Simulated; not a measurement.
Starting structure for the (113) surface of silicon, 1 pair of surface atoms bonded, NH2 on every dangling bond (bottom of the slab: built like the top, H on every dangling bond, free).

```yaml
crystal:
  lattice:
    - [7.73575, 0.00000, 0.00000]
    - [1.93394, 6.41414, 0.00000]
    - [0.00000, 0.00000, 33.50000]
  atoms:
    - { symbol: Si, position: [0.10077, 0.00000, 0.28131] }
    - { symbol: Si, position: [0.39923, 0.00000, 0.28131] }
    - { symbol: Si, position: [0.40909, 0.36364, 0.29361] }
    - { symbol: Si, position: [0.90909, 0.36364, 0.29361] }
    - { symbol: Si, position: [0.13636, 0.45455, 0.33054] }
    - { symbol: Si, position: [0.63636, 0.45455, 0.33054] }
    - { symbol: Si, position: [0.54545, 0.81818, 0.34285] }
    - { symbol: Si, position: [0.04545, 0.81818, 0.34285] }
    - { symbol: Si, position: [0.27273, 0.90909, 0.37977] }
    - { symbol: Si, position: [0.77273, 0.90909, 0.37977] }
    - { symbol: Si, position: [0.68182, 0.27273, 0.39208] }
    - { symbol: Si, position: [0.18182, 0.27273, 0.39208] }
    - { symbol: Si, position: [0.40909, 0.36364, 0.42900] }
    - { symbol: Si, position: [0.90909, 0.36364, 0.42900] }
    - { symbol: Si, position: [0.81818, 0.72727, 0.44131] }
    - { symbol: Si, position: [0.31818, 0.72727, 0.44131] }
    - { symbol: Si, position: [0.54545, 0.81818, 0.47823] }
    - { symbol: Si, position: [0.04545, 0.81818, 0.47823] }
    - { symbol: Si, position: [0.95455, 0.18182, 0.49054] }
    - { symbol: Si, position: [0.45455, 0.18182, 0.49054] }
    - { symbol: Si, position: [0.68182, 0.27273, 0.52746] }
    - { symbol: Si, position: [0.18182, 0.27273, 0.52746] }
    - { symbol: Si, position: [0.09091, 0.63636, 0.53977] }
    - { symbol: Si, position: [0.59091, 0.63636, 0.53977] }
    - { symbol: Si, position: [0.81818, 0.72727, 0.57670] }
    - { symbol: Si, position: [0.31818, 0.72727, 0.57670] }
    - { symbol: Si, position: [0.22727, 0.09091, 0.58900] }
    - { symbol: Si, position: [0.72727, 0.09091, 0.58900] }
    - { symbol: Si, position: [0.95455, 0.18182, 0.62593] }
    - { symbol: Si, position: [0.45455, 0.18182, 0.62593] }
    - { symbol: Si, position: [0.36364, 0.54545, 0.63824] }
    - { symbol: Si, position: [0.86364, 0.54545, 0.63824] }
    - { symbol: Si, position: [0.09091, 0.63636, 0.67516] }
    - { symbol: Si, position: [0.59091, 0.63636, 0.67516] }
    - { symbol: Si, position: [0.39923, 0.00000, 0.68747] }
    - { symbol: Si, position: [0.10077, 0.00000, 0.68747] }
    - { symbol: H, position: [0.06183, 0.93987, 0.24051] }
    - { symbol: H, position: [0.46823, 0.93987, 0.24051] }
    - { symbol: H, position: [0.38069, 0.47724, 0.25516] }
    - { symbol: H, position: [0.88069, 0.47724, 0.25516] }
    - { symbol: N, position: [0.12584, 0.49666, 0.72245] }
    - { symbol: H, position: [0.10996, 0.56764, 0.74934] }
    - { symbol: H, position: [0.16320, 0.33970, 0.72465] }
    - { symbol: N, position: [0.62584, 0.49666, 0.72245] }
    - { symbol: H, position: [0.60996, 0.56764, 0.74934] }
    - { symbol: H, position: [0.66320, 0.33970, 0.72465] }
    - { symbol: N, position: [0.44711, 0.07394, 0.73763] }
    - { symbol: H, position: [0.35345, 0.11434, 0.75945] }
    - { symbol: H, position: [0.57024, 0.07906, 0.74668] }
    - { symbol: N, position: [0.01591, 0.07394, 0.73763] }
    - { symbol: H, position: [0.08956, 0.11372, 0.75949] }
    - { symbol: H, position: [0.89004, 0.07967, 0.74665] }
```

Method: PBE (plane waves to 420 eV, PAW).

Slab: 52 atoms, 17.4 Å thick at the start with caps and adatoms; k 4x5x1, smearing 0.025 eV, dipole-corrected; 4 atoms held, the rest relaxed; no symmetry held; no spin, no spin-orbit, no U. Held atoms (counted from 1): 17, 18, 19, 20.

**Question.** Which atoms move most when this structure relaxes, how far, and what energy is gained?

**Answer.** the energy falls by 2.13 eV; like top atoms buckled by 0.5 Å. It is one candidate, not shown to be the stable structure of the face. Moves over a fifth of the largest (Å, atoms counted from 1):

```
atom     Δx     Δy     Δz
----  -----  -----  -----
H46   -1.06   0.87   0.18
H52    0.02   0.94  -0.73
H48    0.30   0.63  -0.69
H51   -0.62  -0.27  -0.19
H43   -0.51   0.41   0.11
N50   -0.08   0.42  -0.38
H45    0.36   0.05  -0.22
H49    0.11   0.02  -0.39
H42   -0.03   0.40  -0.07
H37   -0.20  -0.16   0.25
H38    0.13  -0.17   0.21
```

Path of the relaxation:

```csv
step,E − E_final (eV),largest force component (eV/Å)
1,2.130,2.038
4,0.702,0.939
6,0.487,1.676
9,0.212,0.494
11,0.122,0.265
15,0.066,0.172
17,0.032,0.602
20,0.000,0.017
```
